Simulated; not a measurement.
Starting geometry of a relaxation of a model of amorphous Hf18O39Y2, as a machine-learned potential (CHGNet) left it. It is a model cell: composition and starting density were chosen by hand, and all elements were melted together.

```yaml
crystal:
  lattice:
    - [9.17614, 0.00000, 0.00000]
    - [0.00000, 9.17614, 0.00000]
    - [0.00000, 0.00000, 9.17614]
  atoms:
    - { symbol: Hf, position: [0.08001, 0.87984, 0.41534] }
    - { symbol: Hf, position: [0.60478, 0.45246, 0.45271] }
    - { symbol: Hf, position: [0.72339, 0.75911, 0.58137] }
    - { symbol: Hf, position: [0.28891, 0.14396, 0.94896] }
    - { symbol: Hf, position: [0.93523, 0.57301, 0.32623] }
    - { symbol: Hf, position: [0.81234, 0.65411, 0.92876] }
    - { symbol: Hf, position: [0.81824, 0.33713, 0.72296] }
    - { symbol: Hf, position: [0.47236, 0.71898, 0.23353] }
    - { symbol: Hf, position: [0.63602, 0.36613, 0.11215] }
    - { symbol: Hf, position: [0.15723, 0.82254, 0.06105] }
    - { symbol: Hf, position: [0.40689, 0.05358, 0.31134] }
    - { symbol: Hf, position: [0.26199, 0.41985, 0.15901] }
    - { symbol: Hf, position: [0.49721, 0.16732, 0.65973] }
    - { symbol: Hf, position: [0.13269, 0.20442, 0.57541] }
    - { symbol: Hf, position: [0.48401, 0.53110, 0.83922] }
    - { symbol: Hf, position: [0.08912, 0.59786, 0.69350] }
    - { symbol: Hf, position: [0.96124, 0.95169, 0.77895] }
    - { symbol: Hf, position: [0.02736, 0.17340, 0.16036] }
    - { symbol: O, position: [0.00248, 0.12744, 0.39278] }
    - { symbol: O, position: [0.09413, 0.66544, 0.47143] }
    - { symbol: O, position: [0.70224, 0.44342, 0.91035] }
    - { symbol: O, position: [0.42838, 0.36234, 0.99430] }
    - { symbol: O, position: [0.56515, 0.17553, 0.20263] }
    - { symbol: O, position: [0.79374, 0.54018, 0.53738] }
    - { symbol: O, position: [0.45596, 0.03565, 0.83532] }
    - { symbol: O, position: [0.10353, 0.77957, 0.86102] }
    - { symbol: O, position: [0.96250, 0.17741, 0.73363] }
    - { symbol: O, position: [0.67416, 0.19107, 0.80547] }
    - { symbol: O, position: [0.62099, 0.69036, 0.76879] }
    - { symbol: O, position: [0.58527, 0.63295, 0.06021] }
    - { symbol: O, position: [0.27505, 0.64122, 0.13172] }
    - { symbol: O, position: [0.04115, 0.94369, 0.20316] }
    - { symbol: O, position: [0.75092, 0.45849, 0.27289] }
    - { symbol: O, position: [0.26588, 0.18138, 0.18981] }
    - { symbol: O, position: [0.94396, 0.49903, 0.83090] }
    - { symbol: O, position: [0.11799, 0.96842, 0.61057] }
    - { symbol: O, position: [0.70700, 0.26113, 0.52052] }
    - { symbol: O, position: [0.46327, 0.45451, 0.27375] }
    - { symbol: O, position: [0.90020, 0.73421, 0.71498] }
    - { symbol: O, position: [0.29589, 0.86002, 0.34353] }
    - { symbol: O, position: [0.86228, 0.79941, 0.39286] }
    - { symbol: O, position: [0.34632, 0.93428, 0.06799] }
    - { symbol: O, position: [0.81848, 0.20431, 0.10711] }
    - { symbol: O, position: [0.58696, 0.90489, 0.23075] }
    - { symbol: O, position: [0.07120, 0.40697, 0.27113] }
    - { symbol: O, position: [0.51742, 0.40817, 0.65662] }
    - { symbol: O, position: [0.05419, 0.40295, 0.59036] }
    - { symbol: O, position: [0.94185, 0.65531, 0.11807] }
    - { symbol: O, position: [0.81082, 0.88296, 0.93741] }
    - { symbol: O, position: [0.28240, 0.22026, 0.74169] }
    - { symbol: O, position: [0.09331, 0.04167, 0.95985] }
    - { symbol: O, position: [0.33287, 0.19473, 0.47143] }
    - { symbol: O, position: [0.29104, 0.58191, 0.77038] }
    - { symbol: O, position: [0.55789, 0.67405, 0.43724] }
    - { symbol: O, position: [0.13973, 0.31542, 0.01068] }
    - { symbol: O, position: [0.79786, 0.96369, 0.61543] }
    - { symbol: O, position: [0.53857, 0.01523, 0.50127] }
    - { symbol: Y, position: [0.75386, 0.05498, 0.39172] }
    - { symbol: Y, position: [0.63531, 0.02442, 0.99858] }
```

All values below come from PBE, scalar-relativistic without spin-orbit coupling (plane waves to 420 eV, PAW). Sampling: the zone centre alone; Fermi-Dirac width 0.02 eV; no spin polarisation. The cell may change its volume and shape.

Cut-offs for bonds: Hf-Hf 3.34 Å, Hf-O 2.76 Å, Hf-Y 3.54 Å, O-O 1.58 Å, O-Y 2.82 Å, Y-Y 3.74 Å. Two cations that share two anions don't count as bonded, nor two that share one unless they lie closer than Hf-Hf 3.25 Å, Hf-Y 3.45 Å, Y-Y 3.64 Å.

Problem. What does the relaxation do?

Solution. The energy falls by 11 meV/atom in 25 steps, and the largest force component goes from 0.43 to 0.026 eV/Å. Self-consistency was reached. The volume changes by -1.4 %, to 761.9 Å³ (the energy change holds a step of up to some meV/atom where a fresh plane-wave basis is taken at the new cell). Stress components of up to 0.0 GPa stay. Mean coordination at one set of cut-offs (metal atoms count anions alone where O, N, F or Cl are present): Hf 6.50 to 6.67, O 3.33 to 3.41, Y 6.50 to 6.50.

Problem. Which 6 atoms move most, and how (Å, apart from the cell's own change and a common shift)?

Solution. 
| atom | dx | dy | dz |
|---|---|---|---|
| O56 | 0.34 | -0.04 | -0.52 |
| O40 | -0.51 | 0.25 | 0.01 |
| O41 | -0.07 | -0.49 | -0.11 |
| Y58 | -0.08 | 0.40 | -0.16 |
| Hf1 | -0.41 | 0.08 | 0.12 |
| Hf5 | 0.10 | -0.26 | 0.29 |
